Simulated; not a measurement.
BN: response to strain

Take BN in the h-BN type structure (space group P6_3/mmc, No. 194; a = 2.5006 Å, c = 6.5258 Å; layered, stacked along the Cartesian z axis) as the base. Axes: x lies along a and z along c of the hexagonal cell.

Strains are applied to the cell and any free atomic positions relax; under biaxial strain the out-of-plane vector relaxes too.

Calculations: unnamed code, r2SCAN+rVV10, PAW, cutoff 500 eV, no spin-orbit coupling.

Notes on the quantities. pressure: mean of the normal stresses, compression positive.

| case | band gap | pressure | smallest direct gap |
|---|---|---|---|
| base | 4.74 eV | 0.00 GPa | 5.18 eV |
| biaxial strain −4.40 %, plane normal [001], relaxed out of plane | 4.97 eV | 41.13 GPa | 5.54 eV |
| biaxial strain −3.02 %, plane normal [001], relaxed out of plane | 4.90 eV | 26.36 GPa | 5.43 eV |
| biaxial strain +2.40 %, plane normal [001], relaxed out of plane | 4.61 eV | -16.14 GPa | 4.98 eV |
| isotropic strain +3.98 % | 4.58 eV | -24.28 GPa | 4.98 eV |
| isotropic strain +5.63 % | 4.51 eV | -31.27 GPa | 4.85 eV |
| uniaxial strain ε_xx = −0.92 % | 4.72 eV | 3.56 GPa | 5.21 eV |
| uniaxial strain ε_xx = +2.85 % | 4.59 eV | -9.91 GPa | 4.97 eV |
| uniaxial strain ε_xx = +5.35 % | 4.47 eV | -17.30 GPa | 4.76 eV |
| uniaxial strain ε_zz = −2.46 % | (withheld) | (withheld) | (withheld) |

### Question
Fill in the withheld entries from the trend.

### Answer

- uniaxial strain ε_zz = −2.46 %, band gap: 4.70 eV
- uniaxial strain ε_zz = −2.46 %, pressure: 0.37 GPa
- uniaxial strain ε_zz = −2.46 %, smallest direct gap: 5.10 eV

No phonon test of stability was made.
